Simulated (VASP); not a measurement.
# Lattice constant a of hcp metals: LDA against PBE

VASP (plane waves, PAW); cells keep the symmetry of their structure type. Static lattice, each level at its own minimum.

Here x stands for PBE a and y for LDA less PBE.

| solid | PBE a (Å) | LDA less PBE (Å) | cut-off (eV) |
|---|---|---|---|
| Be | 2.261 | ? | 520 |
| Ru | 2.718 | -0.039 | 520 |
| Tc | 2.751 | -0.039 | 520 |
| Re | 2.771 | -0.033 | 520 |
| Mg | 3.197 | -0.070 | 520 |
| Hf | 3.204 | -0.085 | 520 |
| Tl | 3.630 | -0.175 | 520 |

Fit y of the 6 rows that show it with a straight line. With u = x - 3.05, the rows have u = -0.33200, -0.29900, -0.27900, 0.14700, 0.15400, 0.58000. Means: u -0.0048333, y -0.0735. About the means, the sum of products is -0.093195 and the sum of squares of u is 0.65905; the slope is their ratio. Least squares gives y = -0.0742 - 0.1414·u. Residuals (row less fit): -0.0117, -0.0071, 0.0017, 0.0250, 0.0110, -0.0188; standard error 0.0180 (degrees of freedom: 4). The slope is -0.141 with a standard error of 0.022.

### Question
Predict the withheld y at x = 2.261 from the fit, and compare with the calculation.

### Answer
u = -0.78900, so y = -0.0742 - 0.1414 × (-0.78900) = 0.0374 Å. The calculation gives -0.032 Å, 0.0694 Å below the prediction (48.5 % of the range of y in the table). The row lies outside the fitted rows, so this is an extrapolation. From the scatter of the fitted rows alone, a prediction at this place has a standard error of 0.0260 Å, so the miss is 2.7 times that.

The rows are a random draw from the solids of this series computed here; series whose standard error about the line passes 12 to 30 % of the range of y, or with no trend, aren't shown in this form.
